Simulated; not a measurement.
MgSe (P6₃mc, No. 186, 4 atoms in the cell; start mp-1018040; a measured phase of this formula has another space group), treated with PBEsol+SOC (plane waves, PAW).

Numerical settings: plane-wave cutoff 520 eV, 12×12×6 k mesh (along the axes of the cell as run), Fermi–Dirac smearing 0.01 eV, PAW data made under PBE.

Cell (relaxed with PBEsol):

```xyz
4
Lattice="4.2194 0.0000 0.0000 -2.1097 3.6541 0.0000 0.0000 0.0000 6.7849" Properties=species:S:1:pos:R:3 pbc="T T T"
Mg     2.1097     1.2180     3.3766
Mg     0.0000     2.4361     6.7690
Se     2.1097     1.2180     5.9526
Se     0.0000     2.4361     2.5602
```

Problem. Estimate the band gap that the calculation returns.

Solution. 
- band gap = 2.42 eV (direct)

Static lattice: no zero-point or thermal effects.

Computing time: roughly 6 core-minutes.

A start named mp-… is a Materials Project structure, which need not be a measured phase.
